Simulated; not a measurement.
A calculation on Hf2Si (I4/mcm, No. 140, 6 atoms in the cell; start mp-9938) returned lattice constant a 6.511 Å, lattice parameter c 5.143 Å, equilibrium volume per atom 18.17 Å³/atom.

Q: Which level of theory produced these numbers?
A. r²SCAN
B. PBE
C. PBEsol
D. PBE-D4

A: C, PBEsol

The others give: PBE-D4 6.547 Å, 5.166 Å, 18.45 Å³/atom; r²SCAN 6.559 Å, 5.168 Å, 18.53 Å³/atom; PBE 6.583 Å, 5.194 Å, 18.76 Å³/atom.

Unless a cell is named, each level is at its own relaxed cell (PBE 18.76, PBE-D4 18.45, PBEsol 18.17, r²SCAN 18.53 Å³/atom).

Caveats: the relaxation could not lower the start's symmetry, so the cell can be a saddle point above a distorted one (PBE-D4, r²SCAN, PBE, PBEsol). The program's density-functional and Hartree–Fock values are scalar-relativistic unless marked +SOC, with PAW data made under PBE.

A start named mp-… is a Materials Project structure, which need not be a measured phase.
